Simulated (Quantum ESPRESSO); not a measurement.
## Short convergence ladders for a (111) slab of Sn (cut from a parent of space group no. 227; 2 atoms in the cell)

```xyz
2
Lattice="4.6022 0.0000 0.0000 2.3011 3.9856 0.0000 0.0000 0.0000 16.8183" Properties=species:S:1:pos:R:3 pbc="T T T"
Sn     4.0269     2.3249     7.0000
Sn     4.0269     2.3249     9.8183
```

Base method: PBE, PseudoDojo standard norm-conserving (PBE) pseudopotentials (plane waves; Quantum ESPRESSO 7.5).

Base settings: ecutwfc = 75 Ry; occupations = smearing; smearing = fd; degauss = 0.00147 Ry; mixing_mode = local-TF; potentials = {Sn: Sn.upf}; K_POINTS = automatic 3 3 1 0 0 0; conv_thr = 1e-11 Ry; mixing_beta = 0.2.

The count of work is k-points × plane waves × bands × iterations; it is no time. 

**The vacuum**

The mesh stays at the base's, so the ladder's end is converged at best in this setting alone.

Only quantities that move along the ladder and can be compared are tabulated.

```tsv
vacuum between outermost atoms (Å)	free energy less the last step's (meV/atom)	largest difference of a force vector from the last step's (eV/Å)	count of work / last
3.0	-1063.09	1.111	0.11
5.0	-265.55	0.610	0.18
14.0	-0.01	0.000	0.41
30.0	0.00	0.000	1.0
```

Smallest vacuum between outermost atoms (Å) that holds the free energy within 0.5 meV/atom of the last step, with all finer ones: 14.0, at 0.41 of the last step's count of work; the step before is off by 270 meV/atom.

Smallest vacuum between outermost atoms (Å) that holds the forces within 0.01 eV/Å of the last step, with all finer ones: 14.0, at 0.41 of the last step's count of work; the step before is off by 0.61 eV/Å.

**The k-point mesh**

Only quantities that move along the ladder and can be compared are tabulated.

```csv
K_POINTS,free energy less the last step's (meV/atom),largest difference of a force vector from the last step's (eV/Å),count of work / last
automatic 2 2 1 0 0 0,-139.25,1.164,0.055
automatic 3 3 1 0 0 0,-139.02,0.162,0.073
automatic 5 5 1 0 0 0,24.09,0.011,0.16
automatic 13 13 1 0 0 0,0.00,0.000,1.0
```

Coarsest K_POINTS that holds the forces within 0.02 eV/Å: not settled: the last two steps still differ by 0.011 eV/Å, over half the tolerance, so the ladder does not show it.

Coarsest K_POINTS that holds the free energy within 5 meV/atom: not settled: the last two steps still differ by 24 meV/atom, over half the tolerance, so the ladder does not show it.

Two neighbours can agree and both be off: automatic 2 2 1 0 0 0 and automatic 3 3 1 0 0 0 differ by 0.24 meV/atom in the free energy, yet lie about 140 meV/atom from the last step.

**The plane-wave cutoff**

The mesh stays at the base's, so the ladder's end is converged at best in this setting alone.

Only quantities that move along the ladder and can be compared are tabulated.

```csv
ecutwfc,free energy less the last step's (meV/atom),largest difference of a force vector from the last step's (eV/Å),count of work / last
38 Ry,14033.08,0.127,0.19
52 Ry,676.47,0.003,0.33
75 Ry,0.47,0.000,0.58
112 Ry,0.00,0.000,1.0
```

Coarsest ecutwfc that holds the forces within 0.005 eV/Å of the last step, with all finer ones: 52 Ry, at 0.33 of the last step's count of work; the step before is off by 0.13 eV/Å.

Coarsest ecutwfc that holds the free energy within 5 meV/atom of the last step, with all finer ones: 75 Ry; the step before is off by 680 meV/atom.

On the base run: the starting cell has typed, rounded lattice constants, without a prior relaxation at this level. The slab is cut from that crystal, and its faces are unrelaxed. The cut breaks three of each atom's four bonds and leaves upright Sn pairs 4.6 Å apart in the plane, not the buckled, bonded bilayer of a usual (111) slab, so this is a hypothetical test cell and no model of a real tin surface. Its lattice was rescaled by up to half a per cent. Without a gap this mesh is coarse (it stands for a supercell whose shortest in-plane vector is 14 Å).
